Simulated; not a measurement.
Take FeSi (space group P2_13, No. 198; non-magnetic) as the base.

```yaml
crystal:
  lattice:
    - [4.44801, 0.00000, 0.00000]
    - [0.00000, 4.44801, 0.00000]
    - [0.00000, 0.00000, 4.44801]
  atoms:
    - { symbol: Fe, position: [0.13618, 0.13618, 0.13618] }
    - { symbol: Fe, position: [0.63618, 0.36382, 0.86382] }
    - { symbol: Fe, position: [0.86382, 0.63618, 0.36382] }
    - { symbol: Fe, position: [0.36382, 0.86382, 0.63618] }
    - { symbol: Si, position: [0.84091, 0.84091, 0.84091] }
    - { symbol: Si, position: [0.34091, 0.65909, 0.15909] }
    - { symbol: Si, position: [0.15909, 0.34091, 0.65909] }
    - { symbol: Si, position: [0.65909, 0.15909, 0.34091] }
```

Cartesian axes are those of the cell as printed.

Method: PBE/PAW, spin-orbit coupling left out.

It is then changed as follows: the cell is stretched by 2.54 % along y with no lateral relaxation; the atoms relax in the strained cell.

### Question
What happens to the energy relative to the base?

### Answer
The energy rises by 7.7 meV/atom.

### Question
Estimate the effect on the largest internal atomic displacement.

### Answer
The largest internal atomic displacement amounts to 0.012 Å.

### Question
What does the calculation give for the stress after the change?

### Answer
The stress (xx, yy, zz, yz, xz, xy; compression positive) amounts to (-3.20, -8.47, -3.29, 0.00, 0.00, 0.00) GPa.

Stability against distortions was not tested. Starting moments died away, wholly or in part, for the base; another magnetic solution may exist. The final runs are not spin-polarised.
